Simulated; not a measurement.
Short convergence ladders for La (P6_3/mmc, 4 atoms in the cell)

```
CELL_PARAMETERS angstrom
      1.87557    -3.24859     0.00000
      1.87557     3.24859     0.00000
      0.00000     0.00000    12.09920
ATOMIC_POSITIONS crystal
  La 0.00000 0.00000 0.50000
  La 0.00000 0.00000 0.00000
  La 0.33333 0.66667 0.25000
  La 0.66667 0.33333 0.75000
```

Base method: PBEsol, default PAW files made with PBE (plane waves).

Base settings: basis.ecutwfc = 420 eV; kpoints.mp_grid.grid = 10 10 3; hamiltonian.xc = pbesol; hamiltonian.pseudopotentials = {kind: paw} (the program's default PAW files); scf.occupations.method = fermi_dirac; scf.occupations.width = 0.1 eV.

The count of work is k-points × plane waves × bands × iterations; it is no time. Core times come from one kind of shared machine, to one figure; runs under 30 s give none.

**Zone-centre phonons against the cutoff**

In this ladder: phonons.method = dfpt.

The mesh stays at the base's, so the ladder's end is converged at best in this setting alone.

Frequencies are those of the unrelaxed cell, without the LO-TO term of polar crystals.

Only quantities that move along the ladder and can be compared are tabulated.

| basis.ecutwfc | highest zone-centre frequency (cm⁻¹) | core time / last (rough) |
|---|---|---|
| 210 eV | 70.4 | 0.08 |
| 295 eV | 68.8 | 0.2 |
| 420 eV | 68.1 | 0.3 |
| 630 eV | 68.1 | 1 |

Coarsest basis.ecutwfc that holds the highest zone-centre frequency within 1 cm⁻¹ of the last step, with all finer ones: 295 eV, at about 0.2 of the last step's time; the step before is off by 2.3 cm⁻¹.

**Zone-centre phonons against the mesh**

In this ladder: phonons.method = dfpt.

Frequencies are those of the unrelaxed cell, without the LO-TO term of polar crystals.

Only quantities that move along the ladder and can be compared are tabulated.

```tsv
kpoints.mp_grid.grid	highest zone-centre frequency (cm⁻¹)	lowest optical frequency (cm⁻¹)	core time / last (rough)
3 3 1	106.1	-17.9	–
4 4 2	83.5	32.4	0.06
6 6 2	64.3	28.4	0.07
12 12 4	69.3	32.2	1
```

Coarsest kpoints.mp_grid.grid that holds the highest zone-centre frequency within 10 cm⁻¹ of the last step, with all finer ones: 6 6 2, at about 0.07 of the last step's time; the step before is off by 14 cm⁻¹.

Coarsest kpoints.mp_grid.grid that holds the lowest optical frequency within 10 cm⁻¹ of the last step, with all finer ones: 4 4 2, at about 0.06 of the last step's time; the step before is off by 50 cm⁻¹.

**The size of a vacancy's supercell**

On La (P6_3/mmc, 4 atoms in the cell), and larger cells.

Steps: 1 x 1 x 1 supercell, one La atom taken out, nothing relaxed; 2 x 2 x 1 supercell, one La atom taken out, nothing relaxed; 2 x 2 x 2 supercell, likewise, with the mesh thinned roughly in proportion. The last step doubles the cell along c only, so the agreement of the last two steps says nothing about convergence with the in-plane size, which stays at 2 x 2.

Only quantities that move along the ladder and can be compared are tabulated.

| atoms | unrelaxed vacancy energy (eV) | count of work / last |
|---|---|---|
| 4 | 1.215 | 0.033 |
| 16 | 1.896 | 0.22 |
| 32 | 1.896 | 1.0 |

Smallest size that holds the unrelaxed vacancy energy within 0.02 eV of the last step, with all finer ones: 16, at 0.22 of the last step's count of work; the step before is off by 0.68 eV.

On the base run: the starting cell has typed, rounded lattice constants, without a prior relaxation at this level. Its lattice was rescaled by up to half a per cent.

Left out of this page: 1 run of the series outside the window shown, repeating another row's setting, or not comparable.

Keys are those of the program.
